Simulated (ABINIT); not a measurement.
**A series of runs on WCl6 (R-3, 7 atoms in the cell)**

```yaml
crystal:
  lattice:
    - [3.11777, 1.80005, 5.67032]
    - [-3.11777, 1.80005, 5.67032]
    - [0.00000, -3.60010, 5.67032]
  atoms:
    - { symbol: W, position: [0.00000, 0.00000, 0.00000] }
    - { symbol: Cl, position: [0.91809, 0.62370, 0.22480] }
    - { symbol: Cl, position: [0.08191, 0.37630, 0.77520] }
    - { symbol: Cl, position: [0.22480, 0.91809, 0.62370] }
    - { symbol: Cl, position: [0.77520, 0.08191, 0.37630] }
    - { symbol: Cl, position: [0.62370, 0.22480, 0.91809] }
    - { symbol: Cl, position: [0.37630, 0.77520, 0.08191] }
```

Base run A: PBEsol, PAW (JTH v2.0 PBE PAW, files made for PBE) (ABINIT), self-consistent single point.

Its settings: pseudos = [W.GGA_PBE-JTH.xml, Cl.GGA_PBE-JTH.xml]; ecut = 707 eV; pawecutdg = 1415 eV; pawxcdev = 0; ixc = -116133; occopt = 7; tsmear = 0.05 eV; ngkpt = 3 3 3; nshiftk = 1; shiftk = 0 0 0; potentials = JTH v2.0 PBE PAW; nband = 36; kptopt = 1; nstep = 60; tolvrs = 1e-10.

The starting cell comes from a database of computed structures (which also holds hypothetical and non-ambient phases and stackings), without a prior relaxation at this level. Spin-orbit coupling is off. The potentials were made for another functional than the one used.

Runs:
- B: usepawu: default → 1; lpawu: default → 2 -1; upawu: default → 1 0 eV; jpawu: default → 0 0 eV [PBEsol+U]
- C: usepawu: default → 1; lpawu: default → 2 -1; upawu: default → 2 0 eV; jpawu: default → 0 0 eV [PBEsol+U]
- D: usepawu: default → 1; lpawu: default → 2 -1; upawu: default → 3 0 eV; jpawu: default → 0 0 eV [PBEsol+U]
- E: usepawu: default → 1; lpawu: default → 2 -1; upawu: default → 4 0 eV; jpawu: default → 0 0 eV [PBEsol+U]
- F: usepawu: default → 1; lpawu: default → 2 -1; upawu: default → 5 0 eV; jpawu: default → 0 0 eV [PBEsol+U]
- G: usepawu: default → 1; lpawu: default → 2 -1; upawu: default → 6 0 eV; jpawu: default → 0 0 eV [PBEsol+U]
- H: usepawu: default → 1; lpawu: default → 2 -1; upawu: default → 7 0 eV; jpawu: default → 0 0 eV [PBEsol+U]
- I: usepawu: default → 1; lpawu: default → 2 -1; upawu: default → 8 0 eV; jpawu: default → 0 0 eV [PBEsol+U]

```json
[
 {"run": "A", "pressure (GPa)": "-0.29", "largest force (eV/Å)": "0.084", "gap on the mesh (eV)": "1.663"},
 {"run": "B", "pressure (GPa)": "-0.11", "largest force (eV/Å)": "0.044", "gap on the mesh (eV)": "1.721"},
 {"run": "C", "pressure (GPa)": "0.08", "largest force (eV/Å)": "0.010", "gap on the mesh (eV)": "?"},
 {"run": "D", "pressure (GPa)": "?", "largest force (eV/Å)": "0.044", "gap on the mesh (eV)": "1.849"},
 {"run": "E", "pressure (GPa)": "0.47", "largest force (eV/Å)": "0.087", "gap on the mesh (eV)": "1.920"},
 {"run": "F", "pressure (GPa)": "0.67", "largest force (eV/Å)": "0.132", "gap on the mesh (eV)": "1.996"},
 {"run": "G", "pressure (GPa)": "0.88", "largest force (eV/Å)": "0.179", "gap on the mesh (eV)": "2.077"},
 {"run": "H", "pressure (GPa)": "1.10", "largest force (eV/Å)": "0.227", "gap on the mesh (eV)": "2.165"},
 {"run": "I", "pressure (GPa)": "1.32", "largest force (eV/Å)": "0.277", "gap on the mesh (eV)": "2.258"}
]
```

**Question.** Fill in the missing entries.

**Answer.** 
- C, gap on the mesh (eV): 1.783
- D, pressure (GPa): 0.27
